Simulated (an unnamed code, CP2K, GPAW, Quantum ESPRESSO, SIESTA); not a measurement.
**InOF₂ (C2, 4 atoms in the cell) computed with different codes at matched settings**

Self-consistent single point, without spin polarisation in every code. The cell has an odd number of valence electrons (33), so a magnetic state, which was not tried, may lie lower and have other forces and pressure.

```yaml
crystal:
  lattice:
    - [3.19973, -2.64033, 0.00000]
    - [3.19973, 2.64033, 0.00000]
    - [-0.56157, 0.00000, 3.97874]
  atoms:
    - { symbol: In, position: [0.99417, 0.00583, 0.00000] }
    - { symbol: O, position: [0.14724, 0.85276, 0.50000] }
    - { symbol: F, position: [0.49040, 0.12282, 0.12423] }
    - { symbol: F, position: [0.87718, 0.50960, 0.87577] }
```

Shared settings, as the unnamed code writes them: kpoints.mp_grid.grid = 4 4 4; scf.occupations.method = fermi_dirac; scf.occupations.width = 0.02 eV. Potentials and cutoffs stand in the table.

```json
[
 {"code": "SIESTA", "model": "LDA PW92, numerical atomic orbitals TZP, PseudoDojo LDA standard norm-conserving potentials (rewritten from UPF to PSML)", "pressure (GPa)": "-12.10", "largest force (eV/Å)": "0.796", "cutoff": "grid 300 Ry"},
 {"code": "unnamed code", "model": "LDA (PW92), PAW files made with PBE", "pressure (GPa)": "-11.27", "largest force (eV/Å)": "0.872", "cutoff": "default"},
 {"code": "GPAW", "model": "LDA (Perdew-Wang 92), GPAW PAW datasets LDA (gpaw-data 1.0.1)", "pressure (GPa)": "–", "largest force (eV/Å)": "0.899", "cutoff": "900 eV"},
 {"code": "CP2K", "model": "LDA (Pade form), GPW, DZVP-MOLOPT-SR-GTH basis, GTH-PADE potentials (GTH_POTENTIALS)", "pressure (GPa)": "-9.53", "largest force (eV/Å)": "0.745", "cutoff": "grid 550 Ry"},
 {"code": "Quantum ESPRESSO", "model": "LDA (PZ), GBRV 1.5 ultrasoft (LDA) pseudopotentials", "pressure (GPa)": "-11.90", "largest force (eV/Å)": "0.898", "cutoff": "40 Ry"}
]
```

Size of the force on each atom (eV/Å): Sizes of forces hide their directions.

```json
[
 {"code": "SIESTA", "In1": "0.332", "O2": "0.796", "F3": "0.376", "F4": "0.376"},
 {"code": "unnamed code", "In1": "0.341", "O2": "0.872", "F3": "0.422", "F4": "0.422"},
 {"code": "GPAW", "In1": "0.344", "O2": "0.899", "F3": "0.435", "F4": "0.435"},
 {"code": "CP2K", "In1": "0.348", "O2": "0.745", "F3": "0.359", "F4": "0.359"},
 {"code": "Quantum ESPRESSO", "In1": "0.336", "O2": "0.898", "F3": "0.447", "F4": "0.447"}
]
```

A dash marks a value that a program does not give, or that is left out as unsure.

The spread over the programs that give each value: pressure within 2.57 GPa; largest force within 0.154 eV/Å.

SIESTA and CP2K use small atom-centred bases, whose incompleteness enters pressures, forces and empty levels differently from a plane-wave cutoff. The unnamed code's pressure is given at a fixed set of plane waves, as the other plane-wave codes print theirs; with its correction for the finite basis it is -10.79 GPa (the shift of 0.48 GPa shows how far the cutoff is from converged). The pressure of GPAW is left out: its cutoff lies under the one at which its stress was checked. The same LDA comes in different parametrisations, which differ slightly. In the pressure, CP2K (by 2.06) lies more than 1 GPa from the median of the plane-wave programs. In the force vectors, SIESTA (by 0.102) and CP2K (by 0.153) lie more than 0.08 eV/Å from the median of the plane-wave programs.

The shared mesh is coarse (it stands for a supercell whose shortest vector is 16 Å), so the values are not converged in it.

The starting cell comes from a database of computed structures (which also holds hypothetical and non-ambient phases and stackings), without a prior relaxation at this level. Its lattice was rescaled by a random factor within 2.5 % of one.

Keys are those of the unnamed code.
